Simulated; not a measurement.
We consider ZrGeO3 (model structure, started from the PbTiO3 type, P4mm, No. 99, 5 atoms in the cell), described by dielectric-dependent PBEsol hybrid (PAW).

Run with plane-wave cutoff 460 eV, 6×6×6 k mesh, Fermi–Dirac smearing 0.01 eV, exact-exchange fraction 0.165 as found, scalar-relativistic PAW data made under PBE.

Cell (relaxed with PBEsol):

ZrGeO$_{3}$ has the tetragonal space group P4mm (No. 99), Pearson symbol tP5. Conventional cell: a = 3.9869 Å, b = 3.9869 Å, c = 4.3427 Å, α = 90.00°, β = 90.00°, γ = 90.00°. Zr on 1b sees 1 O at 1.902 Å and 4 O at 2.071 Å and 1 O at 2.440 Å. Ge on 1a is coordinated by 4 O at 2.279 Å. O1 on 2c is coordinated by 2 Zr at 2.071 Å and 2 Ge at 2.279 Å. O2 on 1b is surrounded by 1 Zr at 1.902 Å and 1 Zr at 2.440 Å (linear). (Neighbours: up to the widest gap in distance over summed covalent radii, below 1.35, at either atom; cation-cation and far metal-metal contacts left out.)

Task: Predict the band gap, smallest direct gap on the k points sampled and direct gap at Γ.

Result: 
- band gap: 2.38 eV (on the SCF k mesh)
- smallest direct gap on the k points sampled: 3.47 eV
- direct gap at Γ: 5.07 eV

Note: the relaxation could raise the start's symmetry but not lower it, so the cell can be a saddle point; cell and atoms aren't relaxed at this level (largest force component 0.23 eV/Å, pressure -2.1 GPa).

Spin–orbit coupling is not included.

The computed numbers hold no vibrational or temperature effects.

A model structure was made by putting elements into a prototype or built by hand; it is no filed structure, need not be a known phase, and can be a saddle point held by its symmetry.
